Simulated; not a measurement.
**Response to strain and stress in InSb**

Take InSb in the rock salt structure (space group Fm-3m, No. 225; a = 6.0878 Å) as the base. Axes: x, y, z lie along the cube axes.

Atoms relax in every strained cell; under biaxial strain the out-of-plane vector relaxes, under stress the whole cell.

Calculations: r2SCAN (plane waves to 500 eV, PAW, without spin-orbit coupling).

For the base:

| Property | Value |
|---|---|
| Pressure | 0.0 GPa |

Question: The aim is a pressure between -2.4 GPa and -1.6 GPa. Which of these changes reaches it?
A) isotropic strain −1.11 %
B) tensor shear ε_xy = −0.80 %
C) isotropic strain +4.96 %
D) strain tensor (xx, yy, zz, yz, xz, xy) = (+1.78, +1.29, +0.81, −1.61, +0.84, +0.51) %

Answer: D, strain tensor (xx, yy, zz, yz, xz, xy) = (+1.78, +1.29, +0.81, −1.61, +0.84, +0.51) %. It gives -1.9 GPa; tensor shear ε_xy = −0.80 % gives 0.0 GPa; isotropic strain +4.96 % gives -5.5 GPa; isotropic strain −1.11 % gives 2.0 GPa. Changes not listed may reach it too

Relaxations keep the symmetry of their start, so a distortion to a lower symmetry or another phase is not found. This is not the ambient-pressure structure of InSb, which is zinc blende; the rock salt cell at zero pressure is hypothetical.

The program is a code for electronic structure.
